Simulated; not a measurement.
Here is the system:

```
InSb
1.0
    0.18831     3.40095     3.40095
    3.40095     0.18831     3.40095
    3.40095     3.40095     0.18831
In Sb
1 1
Direct
  0.00373   0.00373   0.00373
  0.24627   0.24627   0.24627
```

Level of theory: PBE with spin-orbit coupling, rigid bands (plane waves, PAW). Condition of this run: uniaxial stress along [111] of -4.55 GPa (compression positive) (the target of the relaxation). Cell: cell and atoms relaxed with PBEsol, then loaded as said.

**Question.** Is this a good metal at this level?

**Answer.** No. No gap is resolved, and few carriers conduct, as in a semimetal or a zero-gap semiconductor. N(E_F) = 0.068 states/eV a cell at 300 K and the Drude plasma energy along the best axis is 0.62 eV, several times under that of a simple or noble metal.
